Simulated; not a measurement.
The reference is TiSe$_{2}$ in the CdI2 type structure (space group P-3m1, No. 164; a = 3.543 Å, c = 6.075 Å; layered, stacked along the Cartesian z axis).

Level of theory: r2SCAN+rVV10 (plane waves to 500 eV, PAW, no spin-orbit coupling).

Before the change:

| Property | Value |
|---|---|
| Volume per atom | 22.02 Å³ |
| Band gap | zero |

Modification: the layers are restacked (two layers a cell, second turned by 180° and shifted by a/√3 one way, start P6_3mc; a/√3 is a third of the long diagonal of a hexagonal layer's cell, and shifts in brackets are in units of the in-plane vectors) and relaxed.

Starting cell:

```yaml
crystal:
  lattice:
    - [-1.77169, -3.06865, 0.00000]
    - [-1.77169, 3.06865, 0.00000]
    - [0.00000, 0.00000, -12.15091]
  atoms:
    - { symbol: Se, position: [0.66667, 0.33333, 0.00000] }
    - { symbol: Ti, position: [0.00000, 0.00000, 0.87480] }
    - { symbol: Se, position: [0.33333, 0.66667, 0.74961] }
    - { symbol: Se, position: [0.66667, 0.33333, 0.50000] }
    - { symbol: Ti, position: [0.33333, 0.66667, 0.37480] }
    - { symbol: Se, position: [0.00000, 0.00000, 0.24961] }
```

Q: What happens to the volume per atom?

A: The volume per atom rises by 0.41 Å³, from 22.02 Å³ to 22.43 Å³.

Q: What does the calculation give for the band gap after the change?

A: The band gap stays zero.

Whether these cells are dynamically stable was not tested. The final runs are not spin-polarised. A zero or small gap of TiSe2 can be the functional's error rather than a property of the material.

The program is an electronic-structure code.
